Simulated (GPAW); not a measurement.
A self-consistent single point of ZnTe (F-43m, 2 atoms in the cell) with GPAW.

Level of theory: PBE, GPAW PAW datasets PBE (gpaw-data 1.0.1) (plane waves; GPAW).

The change in words: lattice scaled by 0.98. Reference geometry:
```
ZnTe
1.0
    0.00000     3.03575     3.03575
    3.03575     0.00000     3.03575
    3.03575     3.03575     0.00000
Zn Te
1 1
Direct
  0.50000   0.50000   0.50000
  0.25000   0.25000   0.25000
```

Reference input (self-consistent single point, DFT PBE, plane waves, GPAW PAW datasets PBE (gpaw-data 1.0.1)): mode = pw; ecut = 800 eV; xc = PBE; kpts = 6 6 6; mesh shift (steps) = 0 0 0; occupations.name = fermi-dirac; occupations.width = 0 eV; nbands = -8; convergence.density = 1e-05 e/electron; convergence.bands = -6; symmetry.symmorphic = false; symmetry.tolerance = 0.0005. This run's input differs from it in these lines:

```diff
@@ -5,7 +5,7 @@
 atoms = Atoms(['Zn', 'Te'],
-              cell=[[0.000000, 3.035754, 3.035754],
-                    [3.035754, 0.000000, 3.035754],
-                    [3.035754, 3.035754, 0.000000]],
-              positions=[[3.035754, 3.035754, 3.035754],
-                         [1.517877, 1.517877, 1.517877]],
+              cell=[[0.000000, 2.975039, 2.975039],
+                    [2.975039, 0.000000, 2.975039],
+                    [2.975039, 2.975039, 0.000000]],
+              positions=[[2.975039, 2.975039, 2.975039],
+                         [1.487520, 1.487520, 1.487520]],
               pbc=True)
```

Log, with long lists cut:

```
     iter     time        total  log10-change:
                         energy   eigst   dens
iter:   1 --:--:--    -5.311752   +0.77
iter:   2 --:--:--    -5.323514   -0.02  -1.31
iter:   3 --:--:--    -5.233762   -1.14  -1.34
iter:   4 --:--:--    -5.298266   -1.78  -1.58
iter:   5 --:--:--    -5.257660   -1.48  -1.74
iter:   6 --:--:--    -5.249760   -3.24  -2.27
iter:   7 --:--:--    -5.264227   -3.18  -2.32
iter:   8 --:--:--    -5.230190   -2.12  -2.21
iter:   9 --:--:--    -5.230434   -3.46  -3.11
iter:  10 --:--:--    -5.230643c  -4.05  -3.24
iter:  11 --:--:--    -5.230445c  -4.16  -3.39
iter:  12 --:--:--    -5.230446c  -5.46  -3.84
iter:  13 --:--:--    -5.230439c  -6.86  -3.84
iter:  14 --:--:--    -5.230422c  -5.29  -3.86
iter:  15 --:--:--    -5.230423c  -6.66  -4.02
iter:  16 --:--:--    -5.230422c  -6.57  -4.03
iter:  17 --:--:--    -5.230422c  -8.41c -4.13
iter:  18 --:--:--    -5.230424c  -6.69  -4.11
iter:  19 --:--:--    -5.230423c  -6.12  -4.08
iter:  20 --:--:--    -5.230422c  -7.00  -4.18
iter:  21 --:--:--    -5.230422c  -6.84  -4.65
iter:  22 --:--:--    -5.230422c  -8.56c -4.87
iter:  23 --:--:--    -5.230422c  -8.07c -4.97
iter:  24 --:--:--    -5.230422c  -9.43c -5.10c
Converged after 24 iterations.

Dipole moment: (-5.376024, -5.376024, -5.376024) |e|*Ang

Energy contributions relative to reference atoms: (reference = -233652.010087)

Kinetic:        +17.939814
Potential:      -15.189817
External:        +0.000000
XC:              -8.117810
Entropy (-ST):   +0.000000
Local:           +0.137391
SIC:             +0.000000
--------------------------
Free energy:     -5.230422
Extrapolated:    -5.230422

Showing only first 2 kpts
 Kpt  Band  Eigenvalues  Occupancy
  0     7      4.85455    2.00000
  0     8      4.85455    2.00000
  0     9      6.48918    0.00000
  0    10      9.18993    0.00000

  1     7      3.99863    2.00000
  1     8      3.99863    2.00000
  1     9      7.87632    0.00000
  1    10      8.58525    0.00000

Fermi level: 5.67187

Gap: 1.635 eV
Transition (v -> c):
  (s=0, k=0, n=8, [0.00, 0.00, 0.00]) -> (s=0, k=0, n=9, [0.00, 0.00, 0.00])
No difference between direct/indirect transitions
Energy (eV): -5.230422

Forces in eV/Ang:
  0 Zn    0.00000   -0.00000    0.00000
  1 Te   -0.00000    0.00000   -0.00000

Stress tensor:
    -0.038453    -0.000000    -0.000000
    -0.000000    -0.038453     0.000000
    -0.000000     0.000000    -0.038453
Stress (GPa, Voigt): [-6.1608 -6.1608 -6.1608  0.     -0.     -0.    ]
```

The run converged in 24 iterations. GPAW prints stress with tension positive. Against the reference run the free energy rises by 42.8 meV/atom, the pressure goes from 2.38 to 6.16 GPa and the gap on the mesh goes from 1.334 to 1.635 eV.

The starting cell comes from a database of computed structures (which also holds hypothetical and non-ambient phases and stackings), without a prior relaxation at this level. Its lattice was rescaled by a random factor within 2.5 % of one. For this run, on top of that: lattice scaled by 0.98. Spin-orbit coupling is off. With a pressure of about 6 GPa the cell is away from its equilibrium volume at this level.
